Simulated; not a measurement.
Where the default PAW files enter, the runs use the earlier of the program's two default sets.

Consider the following.

```yaml
crystal:
  lattice:
    - [5.09418, 0.00000, 0.00000]
    - [0.87617, 5.20295, 0.00000]
    - [0.00000, 0.00000, 5.15064]
  atoms:
    - { symbol: Hf, position: [0.72386, 0.70791, 0.45806] }
    - { symbol: Hf, position: [0.27614, 0.29209, 0.54194] }
    - { symbol: Hf, position: [0.27614, 0.79209, 0.95806] }
    - { symbol: Hf, position: [0.72386, 0.20791, 0.04194] }
    - { symbol: O, position: [0.55200, 0.97858, 0.74253] }
    - { symbol: O, position: [0.44800, 0.02142, 0.25747] }
    - { symbol: O, position: [0.44800, 0.52142, 0.24253] }
    - { symbol: O, position: [0.55200, 0.47858, 0.75747] }
    - { symbol: O, position: [0.93164, 0.34625, 0.33076] }
    - { symbol: O, position: [0.06836, 0.65375, 0.66924] }
    - { symbol: O, position: [0.06836, 0.15375, 0.83076] }
    - { symbol: O, position: [0.93164, 0.84625, 0.16924] }
```

Space group of this cell: P2_1/c. The cell is taken as given; by r2SCAN its mean pressure is 3.9 GPa.

The numbers are results of r2SCAN (plane waves, PAW), not measurements.

The current runs along the normal of the first two printed vectors; no spin-orbit coupling. Scaled by the factor s: the length along the current (ions clamped). Meshes 6×6×6 and 6×6 across the current in all rows.

```tsv
s	mean pressure (GPa)	slowest mid-gap decay constant κ (1/Å)
0.97	12.8	?
1.00	3.9	0.378
1.03	-3.8	0.369
```

Question: Take the slope of the slowest mid-gap decay constant κ against ln s from the two given rows, extrapolate to s = 0.97, and say what the run there gives.

Answer: Slope = (0.369 − 0.378) / ln 1.03 = -0.304 1/Å. The line gives 0.378 + (-0.304) × ln 0.97 = 0.387 1/Å. The run gives 0.383 1/Å, under the line: κ rises less on compression than the line predicts.
